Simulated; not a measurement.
Output of an unnamed-code run (abridged):

```
WARN dft: RAYON_NUM_THREADS=1 ignored (pool sized by the plan → 1); use --threads N
Pseudopotentials: kind: paw
Pseudopotential: Zn, paw, valence charge 12
Pseudopotential: O, paw, valence charge 6
Crystal: 24 atoms, lattice volume = 896.552 Å³
Basis set: ecut = 420 eV, 17561 PW (Γ)
Bands: 132, of which v1, the nominal top of the filled ones, is band 108 counted from 1 (107 counted from 0)
Symmetry: 4 space group operations
Space group: Pmn21 (ITA 31), of the structure as read, at distance tolerance 9.6e-5 Å
k-points: 8 of 14
PAW frozen core: Zn, regenerated for the run's functional, and the local potential with it
PAW frozen core: O, regenerated for the run's functional, and the local potential with it
Initial density: superposition of atomic densities (neutral atoms: chi_scale 0, normalization atom)
Initial wavefunctions: pseudopotential atomic-orbital guess
Eigensolver: davidson
Functional: x = slater, c = lda
SCF iter   1: F=—  HF=-45633.582443 eV  |F-HF|=—  |Δ(HF+E_count)|=         —  Δρ=8.63e-2  dr2=8.88e1  ethr=3.10e-3  ⟨swp⟩=8.8  Hψ=5443  notcnv=0  defer=47
all-band conjugate gradients solve this SCF's bands
preconditioner: auto → Resta (q_TF=auto, 2.152 Å⁻¹)
SCF iter   2: F=—  HF=-45616.548912 eV  |F-HF|=—  |Δ(HF+E_count)|=    1.70e1  Δρ=7.41e-2  dr2=7.21e1  ethr=3.10e-3  ⟨swp⟩=4.0  Hψ=2498  notcnv=0  defer=132
preconditioner: auto → LDOS
SCF iter   3: F=—  HF=-45611.075798 eV  |F-HF|=—  |Δ(HF+E_count)|=    5.47e0  Δρ=2.87e-2  dr2=9.20e0  ethr=3.10e-3  ⟨swp⟩=3.8  Hψ=2211  notcnv=0  defer=101
SCF iter   4: F=—  HF=-45609.921481 eV  |F-HF|=—  |Δ(HF+E_count)|=    1.15e0  Δρ=8.29e-3  dr2=1.05e0  ethr=3.10e-3  ⟨swp⟩=2.2  Hψ=1644  notcnv=0  defer=112
SCF iter   5: F=—  HF=-45609.847880 eV  |F-HF|=—  |Δ(HF+E_count)|=   7.36e-2  Δρ=5.43e-3  dr2=2.11e-1  ethr=4.88e-4  ⟨swp⟩=2.5  Hψ=1824  notcnv=0  defer=112
SCF iter   6: F=—  HF=-45609.812497 eV  |F-HF|=—  |Δ(HF+E_count)|=   3.54e-2  Δρ=3.00e-3  dr2=1.11e-1  ethr=9.77e-5  ⟨swp⟩=2.0  Hψ=2063  notcnv=0  defer=112
SCF iter   7: F=—  HF=-45609.806515 eV  |F-HF|=—  |Δ(HF+E_count)|=   5.98e-3  Δρ=6.01e-4  dr2=2.54e-3  ethr=5.13e-5  ⟨swp⟩=1.8  Hψ=958  notcnv=0  defer=112
SCF iter   8: F=—  HF=-45609.806725 eV  |F-HF|=—  |Δ(HF+E_count)|=   2.10e-4  Δρ=3.35e-4  dr2=2.26e-3  ethr=1.17e-6  ⟨swp⟩=2.0  Hψ=1767  notcnv=0  defer=112
SCF iter   9: F=—  HF=-45609.806738 eV  |F-HF|=—  |Δ(HF+E_count)|=   1.24e-5  Δρ=9.25e-5  dr2=5.86e-5  ethr=1.05e-6  ⟨swp⟩=1.0  Hψ=944  notcnv=0  defer=112
SCF iter  10: F=—  HF=-45609.806773 eV  |F-HF|=—  |Δ(HF+E_count)|=   3.52e-5  Δρ=4.41e-5  dr2=1.62e-5  ethr=2.71e-8  ⟨swp⟩=2.0  Hψ=1678  notcnv=0  defer=112
SCF iter  11: F=—  HF=-45609.806791 eV  |F-HF|=—  |Δ(HF+E_count)|=   1.77e-5  Δρ=2.14e-5  dr2=6.27e-6  ethr=7.50e-9  ⟨swp⟩=2.0  Hψ=1714  notcnv=0  defer=112
SCF iter  12: F=—  HF=-45609.806796 eV  |F-HF|=—  |Δ(HF+E_count)|=   5.22e-6  Δρ=6.56e-6  dr2=5.74e-7  ethr=2.90e-9  ⟨swp⟩=2.0  Hψ=1673  notcnv=0  defer=112
SCF iter  13: F=-45609.806796 eV  HF=-45609.806796 eV  |F-HF|=1.27e-7  |Δ(HF+E_count)|=   4.64e-7  Δρ=2.70e-6  dr2=6.69e-8  ethr=4.63e-11  ⟨swp⟩=16.6  Hψ=6721  notcnv=0
SCF 1 converged in 13 iterations: F = -45609.806796 eV  dr2 = 6.69e-8
SCF converged after 13 iterations
Free energy (F): -45609.806796 eV
Harris-Foulkes:  -45609.806796 eV  (|F-HF|=1.27e-7)
Internal energy: -45609.654625 eV  (E = F + TS)
E sigma→0 (E₀):  -45609.730711 eV
Entropy (-TS):   -0.152171 eV (-6.340 meV/atom)
Fermi energy:    -1.259002 eV
--- Per-component energies (eV) ---
  E_band       = -1619.861462
  E_kinetic    = 3763.941973
  E_local      = -162392.595385  (includes V_loc(G=0)·N_el)
  E_nonlocal   = 10562.102298
  E_hartree    = 76875.135896
  E_xc         = -1761.154271
  E_vxc        = -1684.234864  (∫ρ·V_xc dr)
  E_paw        = -23735.619559  (= ΣΔE_a)
  E_vpaw       = -5619.330703  (= ΣTr[D̂ρ^β])
  E_aug_tail   = 0.006677  (compensation charges beyond the density's cutoff)
  E_ewald      = 51058.678967
  E_core_change = 19.848780  (= ΣΔE_core)
  E_smearing   = -0.152171  (= −TS)
  E_closure    = -0.000000  (closes the sum)
  Σ components = -45609.806796   (vs F -45609.806796, Δ=0.00e0)
--- Forces (eV/Å), atoms counted from 1 ---
  atom   1  Zn     0.00000000     0.17579150    -0.78819550
  atom   2  Zn    -0.00000000    -1.31286368     0.84763614
  atom   3  Zn     0.00000000    -2.01003562     1.03805757
  atom   4  Zn     0.00000000     0.42435171    -0.99286854
  atom   5  Zn    -0.00000000    -1.36194629     0.97589211
  atom   6  Zn     0.00000000     0.56754312    -1.56320161
  atom   7  Zn    -0.00000000    -1.31286368    -0.84763614
  atom   8  Zn     0.00000000     0.17579150     0.78819550
  atom   9  Zn     0.00000000     0.42435171     0.99286854
  atom  10  Zn     0.00000000    -2.01003562    -1.03805757
  atom  11  Zn     0.00000000     0.56754312     1.56320161
  atom  12  Zn    -0.00000000    -1.36194629    -0.97589211
  atom  13  O     -0.00000000     0.55602522    -1.22279094
  atom  14  O     -0.00000000     0.78510635     0.09186855
  atom  15  O      0.00000000     1.01264546     0.49230993
  atom  16  O      0.00000000    -0.00573668    -1.28639524
  atom  17  O      0.00000000     1.06819853    -0.06233636
  atom  18  O     -0.00000000     0.10077043    -1.11701476
  atom  19  O     -0.00000000     0.78510635    -0.09186855
  atom  20  O     -0.00000000     0.55602522     1.22279094
  atom  21  O      0.00000000    -0.00573668     1.28639524
  atom  22  O      0.00000000     1.01264546    -0.49230993
  atom  23  O     -0.00000000     0.10077043     1.11701476
  atom  24  O      0.00000000     1.06819853     0.06233636
  max |Σ_I F_I| component: 3.00e-4 eV/Å
--- Stress (GPa, compression-positive) ---
        0.099102       0.000000       0.000000
        0.000000      -2.318891       0.000000
        0.000000       0.000000      -0.650939
  P = ⅓ Tr σ = -0.9569 GPa (-9.569 kbar)
  The stress holds the Pulay correction. Without it, at fixed plane waves, as pw.x and ABINIT print it: P = -1.1258 GPa
--- Band table (eV; the first three rows and the last of 8) ---
  k-point 0: bands = ["-20.2371", "-20.1640", "-20.0011", "-19.8484", "-19.8044", "-19.7358", "-18.7444", "-18.7382", "-18.2133", "-18.2080", "-17.1878", "-17.1871", "-8.7819", "-8.7631", "-8.7027", "-8.6565", "-8.5625", "-8.4744", "-8.4388", [...]
  k-point 1: bands = ["-20.2076", "-20.2076", "-19.9312", "-19.9312", "-19.7567", "-19.7567", "-18.7413", "-18.7413", "-18.2106", "-18.2106", "-17.1874", "-17.1874", "-8.7791", "-8.7791", "-8.6749", "-8.6749", "-8.5213", "-8.5213", "-8.4122", [...]
  k-point 2: bands = ["-20.1605", "-20.0929", "-19.9415", "-19.8066", "-19.7479", "-19.6896", "-18.6938", "-18.6887", "-18.1641", "-18.1603", "-17.1528", "-17.1520", "-8.6870", "-8.6755", "-8.6586", "-8.6171", "-8.5001", "-8.4269", "-8.3727", [...]
  k-point 7: bands = ["-19.7777", "-19.7777", "-19.6941", "-19.6941", "-19.5000", "-19.5000", "-18.4833", "-18.4833", "-17.9583", "-17.9583", "-17.0058", "-17.0058", "-8.6581", "-8.6581", "-8.6025", "-8.6025", "-8.4396", "-8.4396", "-8.4020", [...]
```

The structure:

```
CELL_PARAMETERS angstrom
      3.13986     0.00000     0.00000
      0.00000    15.40714     0.00000
      0.00000     0.00000    18.53290
ATOMIC_POSITIONS crystal
  Zn 0.75000 0.00000 0.42662
  Zn 0.75000 0.50000 0.42662
  Zn 0.25000 0.83325 0.37771
  Zn 0.25000 0.33325 0.47554
  Zn 0.25000 0.16650 0.37771
  Zn 0.25000 0.66650 0.47554
  Zn 0.25000 0.00000 0.57337
  Zn 0.25000 0.50000 0.57337
  Zn 0.75000 0.83325 0.52446
  Zn 0.75000 0.33325 0.62229
  Zn 0.75000 0.16650 0.52446
  Zn 0.75000 0.66650 0.62229
  O  0.75000 0.87460 0.42662
  O  0.75000 0.37460 0.42662
  O  0.25000 0.70785 0.37771
  O  0.25000 0.20785 0.47554
  O  0.25000 0.04150 0.37771
  O  0.25000 0.54150 0.47554
  O  0.25000 0.87460 0.57337
  O  0.25000 0.37460 0.57337
  O  0.75000 0.70785 0.52446
  O  0.75000 0.20785 0.62229
  O  0.75000 0.04150 0.52446
  O  0.75000 0.54150 0.62229
```

Question: What input produced this log?

Answer: Other spellings and defaults could give the same log, and not every line can be read from it. The input that was run (DFT, LDA (PW92), plane waves, PAW files made with PBE):

Unnamed-code input:
```yaml
crystal:
  lattice:
    - [3.139857, 0.000000, 0.000000]
    - [0.000000, 15.407143, 0.000000]
    - [0.000000, 0.000000, 18.532900]
  atoms:
    - { symbol: Zn, position_ang: [2.354893, 0.000000, 7.906598] }
    - { symbol: Zn, position_ang: [2.354893, 7.703571, 7.906598] }
    - { symbol: Zn, position_ang: [0.784964, 12.838002, 7.000006] }
    - { symbol: Zn, position_ang: [0.784964, 5.134430, 8.813191] }
    - { symbol: Zn, position_ang: [0.784964, 2.565289, 7.000006] }
    - { symbol: Zn, position_ang: [0.784964, 10.268861, 8.813191] }
    - { symbol: Zn, position_ang: [0.784964, 0.000000, 10.626302] }
    - { symbol: Zn, position_ang: [0.784964, 7.703571, 10.626302] }
    - { symbol: Zn, position_ang: [2.354893, 12.838002, 9.719709] }
    - { symbol: Zn, position_ang: [2.354893, 5.134430, 11.532894] }
    - { symbol: Zn, position_ang: [2.354893, 2.565289, 9.719709] }
    - { symbol: Zn, position_ang: [2.354893, 10.268861, 11.532894] }
    - { symbol: O, position_ang: [2.354893, 13.475087, 7.906598] }
    - { symbol: O, position_ang: [2.354893, 5.771516, 7.906598] }
    - { symbol: O, position_ang: [0.784964, 10.905946, 7.000006] }
    - { symbol: O, position_ang: [0.784964, 3.202375, 8.813191] }
    - { symbol: O, position_ang: [0.784964, 0.639396, 7.000006] }
    - { symbol: O, position_ang: [0.784964, 8.342968, 8.813191] }
    - { symbol: O, position_ang: [0.784964, 13.475087, 10.626302] }
    - { symbol: O, position_ang: [0.784964, 5.771516, 10.626302] }
    - { symbol: O, position_ang: [2.354893, 10.905946, 9.719709] }
    - { symbol: O, position_ang: [2.354893, 3.202375, 11.532894] }
    - { symbol: O, position_ang: [2.354893, 0.639396, 9.719709] }
    - { symbol: O, position_ang: [2.354893, 8.342968, 11.532894] }
basis:
  ecutwfc: 420.0
kpoints:
  mp_grid: { grid: [7, 2, 1] }
hamiltonian:
  xc: lda
  pseudopotentials: { paw: { folder: ./paw }, kind: paw }
scf:
  occupations: { method: fermi_dirac, width: 0.1 }
output:
  forces: true
  eigenvalues: true
  stress: true
```

The starting cell was generated: these elements placed on a structure prototype, without a prior relaxation; it need not be a known phase or ordering of this composition. The slab is cut from that crystal, and its faces are unrelaxed. Its lattice was rescaled in the plane by a random factor within 2.5 % of one. Spin polarisation is off, though cut faces can carry moments. Forces in this geometry exceed 1 eV/Å.

The unnamed code is an electronic-structure program.
